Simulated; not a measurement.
Start of a relaxation of (GaP)3/(ZnS)7 wurtzite (11-20) superlattice on GaP (GaP and ZnS held in this type, which need not be the stable form):

```
CELL_PARAMETERS angstrom
      6.72243     0.00000     0.00000
      0.00000     6.39576     0.00000
      0.00000     0.00000    19.21567
ATOMIC_POSITIONS crystal
  Ga 0.00000 0.00000 0.00000
  P  0.00000 0.37600 0.00000
  Ga 0.66667 0.50000 0.00000
  P  0.66667 0.87600 0.00000
  Ga 0.50000 0.00000 0.10101
  P  0.50000 0.37600 0.10101
  Ga 0.16667 0.50000 0.10101
  P  0.16667 0.87600 0.10101
  Ga 0.00000 0.00000 0.20202
  P  0.00000 0.37600 0.20202
  Ga 0.66667 0.50000 0.20202
  P  0.66667 0.87600 0.20202
  Zn 0.50000 0.00000 0.30231
  S  0.50000 0.37600 0.30231
  Zn 0.16667 0.50000 0.30231
  S  0.16667 0.87600 0.30231
  Zn 0.00000 0.00000 0.40188
  S  0.00000 0.37600 0.40188
  Zn 0.66667 0.50000 0.40188
  S  0.66667 0.87600 0.40188
  Zn 0.50000 0.00000 0.50144
  S  0.50000 0.37600 0.50144
  Zn 0.16667 0.50000 0.50144
  S  0.16667 0.87600 0.50144
  Zn 0.00000 0.00000 0.60101
  S  0.00000 0.37600 0.60101
  Zn 0.66667 0.50000 0.60101
  S  0.66667 0.87600 0.60101
  Zn 0.50000 0.00000 0.70058
  S  0.50000 0.37600 0.70058
  Zn 0.16667 0.50000 0.70058
  S  0.16667 0.87600 0.70058
  Zn 0.00000 0.00000 0.80014
  S  0.00000 0.37600 0.80014
  Zn 0.66667 0.50000 0.80014
  S  0.66667 0.87600 0.80014
  Zn 0.50000 0.00000 0.89971
  S  0.50000 0.37600 0.89971
  Zn 0.16667 0.50000 0.89971
  S  0.16667 0.87600 0.89971
```

Calculation: PBE (plane waves to 420 eV, PAW). Scalar-relativistic, without spin–orbit coupling. Its k-point mesh 4×4×2, Fermi–Dirac width 0.01 eV.

Held fixed: cell quantities a, b, angles; free forces relaxed under 0.02 eV/Å.

What does it relax into, and how much energy is released?

The energy falls by 0.155 eV, and the end has space group Pmc2_1, which the start had and the run cannot lower.

```
CELL_PARAMETERS angstrom
      6.72243     0.00000     0.00000
      0.00000     6.39576     0.00000
      0.00000     0.00000    19.19756
ATOMIC_POSITIONS crystal
  Ga 0.99751 0.99419 0.00276
  P  0.99850 0.36532 0.99879
  Ga 0.66916 0.49419 0.00276
  P  0.66817 0.86532 0.99879
  Ga 0.50818 0.98645 0.10101
  P  0.49314 0.36114 0.10101
  Ga 0.15848 0.48645 0.10101
  P  0.17353 0.86114 0.10101
  Ga 0.99751 0.99419 0.19926
  P  0.99850 0.36532 0.20323
  Ga 0.66916 0.49419 0.19926
  P  0.66817 0.86532 0.20323
  Zn 0.50304 0.00063 0.30086
  S  0.50102 0.37729 0.30241
  Zn 0.16363 0.50063 0.30086
  S  0.16565 0.87729 0.30241
  Zn 0.99621 0.00795 0.40231
  S  0.00067 0.37966 0.40290
  Zn 0.67046 0.50795 0.40231
  S  0.66599 0.87966 0.40290
  Zn 0.49865 0.00763 0.50197
  S  0.49911 0.38001 0.50134
  Zn 0.16802 0.50763 0.50197
  S  0.16755 0.88001 0.50134
  Zn 0.99929 0.00729 0.60101
  S  0.99867 0.37979 0.60101
  Zn 0.66737 0.50729 0.60101
  S  0.66800 0.87979 0.60101
  Zn 0.49865 0.00763 0.70005
  S  0.49911 0.38001 0.70068
  Zn 0.16802 0.50763 0.70005
  S  0.16755 0.88001 0.70068
  Zn 0.99621 0.00795 0.79971
  S  0.00067 0.37966 0.79912
  Zn 0.67046 0.50795 0.79971
  S  0.66599 0.87966 0.79912
  Zn 0.50304 0.00063 0.90116
  S  0.50102 0.37729 0.89961
  Zn 0.16363 0.50063 0.90116
  S  0.16565 0.87729 0.89961
```
